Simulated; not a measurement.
Results of HSE06 (PAW) for NiAs-type CoSb.

Numerical settings: plane-wave cutoff 460 eV, 9×9×6 k mesh (along the axes of the cell as run), Fermi–Dirac smearing 0.05 eV, no spin polarisation, scalar-relativistic PAW data made under PBE.

Computed at the level's own relaxed cell.

Q: What does this level give for the lattice parameter a and lattice parameter c?

A: 
- lattice parameter a: 3.809 Å
- lattice parameter c: 5.160 Å

Note: the run has no spin polarisation, so it can have missed a magnetic state.

Spin–orbit coupling is not included.
